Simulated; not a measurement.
System: interstitial Li in LiTaO3 (R3c) (charge state +1). The step: several atoms move together, Li the farthest; the atom moves 3.79 Å along (-0.67, -0.33, 0.17) of the unit cell; the moving atom starts with neighbours Li at 2.08; 3 O at 2.08, 3 O at 2.11; Ta at 2.51 Å and ends with Li at 2.08; 3 O at 2.08, 3 O at 2.11; Ta at 2.51 Å. DFT values are from the program (plane-wave PAW, 420 eV unless said) in a cell of 120 host sites, spin-restricted, static, with no finite-size correction. The charge state is imposed; whether it is stable for some Fermi level was not computed. Sites that were not tried may lie lower. For the PBE band: the saddle point's order was not checked.

| Level | Forward barrier (eV) | Cost of the band or of the saddle's single point |
|---|---|---|
| PBE, the Γ point alone, band relaxed | 1.04 | about 90 core-minutes (a rough figure) |
| PBE, a 2×2×2 k-point mesh shifted by half a step along c, same geometries | 1.06 | very roughly 10 core-minutes |
| r2SCAN at 500 eV, the Γ point alone, same geometries | 1.03 | around 2.6 core-minutes (rough) |

The program is a code for electronic structure.
